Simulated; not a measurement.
Surface: cubic ZrO2(111), 2x2 cell, 3 O-Zr-O trilayers, lowest trilayer fixed; cell 7.2 x 7.2 Å at 60°; three cation sites carry F and three O sites H, as after HF; about 9 Å thick over its heavy atoms, 12 atoms held. Level of theory: PBE-D3(BJ) (plane waves to 420 eV, PAW). Sampling: 2x2x1 k points. The slab states were run without spin polarisation. Results hold for this slab, coverage and mesh. Energies are static: no zero-point or thermal part. Relaxed states are local minima reached from one prepared geometry each.

One SiH4 a cell is brought to cubic ZrO2(111) with three F and three H. Relaxed result near the molecule:

```
atom    x (Å)  y (Å)   z (Å)
------  -----  -----  ------
O(0)    5.334  7.239   8.071
O(1)    1.933  7.042   8.810
O(2)    3.453  4.397   8.813
Zr(4)   3.626  6.256   7.636
F(36)   6.960  6.438   9.890
F(37)   5.421  9.040   9.885
H(39)   1.740  6.974   9.763
H(40)   3.304  4.307   9.775
Si(a0)  4.090  6.110  11.828
H(a1)   5.424  5.714  12.349
H(a2)   3.415  7.096  12.720
H(a3)   4.217  6.704  10.464
H(a4)   3.212  4.899  11.708
```

Question: What is the adsorption energy against the free SiH4 and the slab before, and how much of it is dispersion?

Answer: -0.34 eV (negative: bound); the D3 term gives -0.34 eV of it. Its closest contact to the surface is H(a4) to H(40) at 2.02 Å.

The cubic phase is not the stable one at low temperature (that is monoclinic); the slab is cut from it, its cell and bottom layer are held, and the free layers may rumple.
